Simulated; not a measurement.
# S on the 1x1 (111) surface of fcc Ir, one in a 1x1 cell, started at the site 'top Ir'

Calculation: PBE (plane waves to 420 eV, PAW).

Model: slab of 4 Ir layers with one S on top, 6.6 Å thick at the start under the adsorbate (thin: gaps and levels are the slab's own), 12x12x1 mesh, Fermi-Dirac 0.1 eV, dipole correction, 2 atoms held, the rest relaxed; held to the start's symmetry, so lower structures may exist; spin-polarised, no spin-orbit, no U, no dispersion correction. The starting moment vanished. At the end it is bonded to Ir. In PBE it is, or lies within 0.03 eV of, the lowest of the starts that converged.

```json
{
  "adsorption energy against ⅛ S8(g)": "-0.47 eV",
  "work_function_of_the_top_face": "4.70 eV",
  "change_of_the_work_function": "-0.79 eV",
  "change_of_the_step_from_the_bottom_to_the_top_vacuum_level_against_the_clean_slab": "-0.76 eV",
  "energy_released_by_relaxation": "0.31 eV",
  "height of the binding atom over the mean of the host atoms within 0.3 Å of the top one": "2.223 Å",
  "magnetic_moment_of_the_cell": "0.00 μB",
  "nearest_host_atoms_of_the_binding_atom": "Ir at 2.22 Å",
  "largest_move_of_a_host_atom": "0.08 Å",
  "caution": "the clean host was not checked against rearrangement in a larger or rattled cell",
  "cost": "very roughly 90 core-seconds"
}
```

A negative adsorption energy means that the adsorbate is more stable on the surface than in its reference.
